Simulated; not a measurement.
A calculation on Ta2O5 (Cmmm, No. 65, 7 atoms in the cell; start mp-1238961) returned cohesive energy 8.60 eV/atom, band gap 2.14 eV.

### Question
Which level of theory produced these numbers?
(A) r²SCAN
(B) LDA
(C) PBEsol
(D) r²SCAN+rVV10

### Answer
B, LDA

The others give: r²SCAN+rVV10 7.51 eV/atom, 2.69 eV; PBEsol 7.86 eV/atom, 2.16 eV; r²SCAN 7.38 eV/atom, 2.69 eV.

Unless a cell is named, each level is at its own relaxed cell (LDA 13.49, PBEsol 13.77, r²SCAN 13.78, r²SCAN+rVV10 13.72 Å³/atom).

Spin–orbit coupling is included only where a level's name says +SOC; with heavier elements it mostly lowers gaps and can invert bands. Density-functional gaps are differences of (generalised) Kohn–Sham levels.

Caveats: the relaxation could not lower the start's symmetry, so the cell can be a saddle point above a distorted one (r²SCAN+rVV10, PBEsol, r²SCAN, LDA). The program's density-functional and Hartree–Fock values are scalar-relativistic unless marked +SOC, with PAW data made under PBE.

A start named mp-… is a Materials Project structure, which need not be a measured phase.
